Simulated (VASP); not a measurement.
**PbTe: energy against volume**

PbTe (rock salt, Fm-3m, 35.348 Å³/atom and stress up to 0.08 GPa in the relaxed cell, cube axes along x, y and z) under an equal strain ε along all three axes. PBE in VASP (plane waves, PAW), 480 eV, 8×8×8 Γ-centred mesh, Gaussian smearing 0.05 eV; ions are relaxed, or left where forces stay under 0.02 eV/Å, within the symmetry of each cell.

Here V stands for volume and E for E less E0.

```
volume (Å³/atom)  E less E0 (meV/atom)  pressure (GPa)
----------------  --------------------  --------------
32.261                               ?               ?
33.269                           17.95            2.79
33.781                           10.17            2.04
34.298                            4.67            1.34
34.820                            1.32            0.69
35.348                            0.00            0.08
35.881                            0.62           -0.48
36.419                            3.08           -1.01
36.962                            7.26           -1.49
37.511                           13.10           -1.95
```

### Question
Fit E against V with the third-order Birch-Murnaghan form, a cubic in V^(-2/3), and predict the withheld value at V = 32.261.

### Answer
With u = V^(-2/3) - 0.0929, the rows have u = 0.0037734, 0.0027941, 0.0018300, 0.0008808, -0.0000554, -0.0009771, -0.0018846, -0.0027782, -0.0036597. Least squares gives E = 0.025 + 478.3·u + 1119294·u² + 3392085·u³. Residuals (row less fit): 0.001, -0.004, 0.001, 0.003, -0.002, -0.003, 0.004, -0.003, 0.001; standard error 0.003 (degrees of freedom: 5). Its minimum lies at u = -0.0002139, so V0 = (0.0926861)^(-3/2) = 35.44. There d²E/du² = 2234000 and d³E/du³ = 2.035e7, so B0 = (4/9) × 35.44^(-7/3) × 2234000 × 0.160218 = 38.6 GPa (the last factor turns the table's units into GPa). At the withheld row, u = 0.0057767, so E = 0.025 + 478.3 × 0.0057767 + 1119294 × 0.0057767² + 3392085 × 0.0057767³ = 40.793 meV/atom. The calculation gives 40.75 meV/atom, 0.043 meV/atom below the prediction (0.1 % of the range of E, withheld row included). The row lies outside the fitted rows, so this is an extrapolation. The scatter of the fitted rows lies at the last printed digit.

Spin-orbit coupling is left out, which can shift these values for the heavy elements here. Other structures, which can take over under pressure, weren't tried. The same form fitted to the pressure column gives B0' = 4.5. Rows are the converged runs of the series near zero and its far end; series whose fitted rows scatter by over a few per cent of the range, as at a crossing or softening among them, aren't shown in this form.
